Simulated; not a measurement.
## PbTiO3, pressure series

Take PbTiO$_{3}$ in the cubic perovskite structure (space group Pm-3m, No. 221) as the base.

```cif
data_O3PbTi
_chemical_formula_sum 'Pb1 Ti1 O3'
_space_group_name_H-M_alt 'P 1'
_space_group_IT_number 1
_cell_length_a 3.93551
_cell_length_b 3.93551
_cell_length_c 3.93551
_cell_angle_alpha 90.000
_cell_angle_beta 90.000
_cell_angle_gamma 90.000
loop_
_space_group_symop_operation_xyz
  'x, y, z'
loop_
_atom_site_label
_atom_site_type_symbol
_atom_site_fract_x
_atom_site_fract_y
_atom_site_fract_z
_atom_site_occupancy
Pb1 Pb 0.00000 0.00000 0.00000 1
Ti1 Ti 0.50000 0.50000 0.50000 1
O1 O 0.00000 0.50000 0.50000 1
O2 O 0.50000 0.50000 0.00000 1
O3 O 0.50000 0.00000 0.50000 1
```

Cell and atoms are relaxed at each pressure.

Calculations: DFT with r2SCAN, PAW potentials and a 500 eV plane-wave cutoff, no spin-orbit coupling, earlier PAW set.

Computed cases, in order: pressure −2 GPa; pressure −1 GPa; 0 GPa (base); pressure 1.8 GPa; pressure 4.2 GPa; pressure 9 GPa; pressure 18 GPa; pressure 30 GPa; pressure 45 GPa; pressure 60 GPa.

Between which two neighbouring cases does the gap turn between direct and indirect?

Between 0 GPa (base) (1.93 eV, indirect, X → Γ) and pressure 1.8 GPa (1.92 eV, direct at X). The whole series: pressure −2 GPa: 1.94 eV, indirect, X → Γ; pressure −1 GPa: 1.93 eV, indirect, X → Γ; 0 GPa (base): 1.93 eV, indirect, X → Γ; pressure 1.8 GPa: 1.92 eV, direct at X; pressure 4.2 GPa: 1.90 eV, direct at X; pressure 9 GPa: 1.87 eV, direct at X; pressure 18 GPa: 1.80 eV, direct at X; pressure 30 GPa: 1.71 eV, direct at X; pressure 45 GPa: 1.58 eV, direct at X; pressure 60 GPa: 1.46 eV, direct at X.

Spin-orbit coupling, missing from the scalar runs, can matter with Pb. Load acts through the strain it causes; cell and atoms are relaxed under it. Stability against distortions was not tested. No other phases were tried under pressure. All final runs are without spin polarisation. Many cubic perovskites are stable only at high temperature; tilts and polar distortions were not tested. This is not the structure that PbTiO3 has at room temperature and ambient pressure.
